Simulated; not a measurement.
Start of a relaxation of a free triangular strip chain of Ca atoms:

```yaml
crystal:
  lattice:
    - [15.00000, 0.00000, 0.00000]
    - [0.00000, 11.00000, 0.00000]
    - [0.00000, 0.00000, 4.21200]
  atoms:
    - { symbol: Ca, position: [0.38300, 0.50000, 0.00000] }
    - { symbol: Ca, position: [0.61700, 0.50000, 0.50000] }
```

Method: PBE (plane waves to 420 eV, PAW). Mesh 1×1×72. No spin polarisation, so a magnetic state wasn't tested. It repeats along c; a and b span vacuum. A hypothetical model. Fermi–Dirac width 0.02 eV. Atoms and the period are free.

What does it relax into, and how much energy is released?

The free energy falls by 0.126 eV a period.

```yaml
crystal:
  lattice:
    - [15.00000, 0.00000, 0.00000]
    - [0.00000, 11.00000, 0.00000]
    - [0.00000, 0.00000, 3.87964]
  atoms:
    - { symbol: Ca, position: [0.39372, 0.50000, 0.00000] }
    - { symbol: Ca, position: [0.60628, 0.50000, 0.50000] }
```
